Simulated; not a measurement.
Results of PBEsol-D3(BJ) (PAW) for rock-salt ZnO (high-pressure phase).

Settings: plane-wave cutoff 520 eV, 14×14×14 k mesh, Fermi–Dirac smearing 0.01 eV, scalar-relativistic PAW data made under PBE.

Properties against volume:

```
V (Å³/atom)  P (GPa)  direct gap at Γ (eV)  smallest gap on the k mesh (eV)
-----------  -------  --------------------  -------------------------------
8.927          14.06                 3.059                            1.286
9.117           8.84                 2.858                            1.178
9.307           4.18                 2.668                            1.075
9.497           0.00                 2.486                            0.977
9.687          -3.74                 2.314                            0.884
9.877          -7.09                 2.150                            0.794
10.067        -10.09                 1.994                            0.708
```

The fundamental gap (0.98 eV at the equilibrium volume, with added k points) lies elsewhere than Γ–Γ.

Note: the relaxation could not lower the start's symmetry, so the cell can be a saddle point above a distorted one.
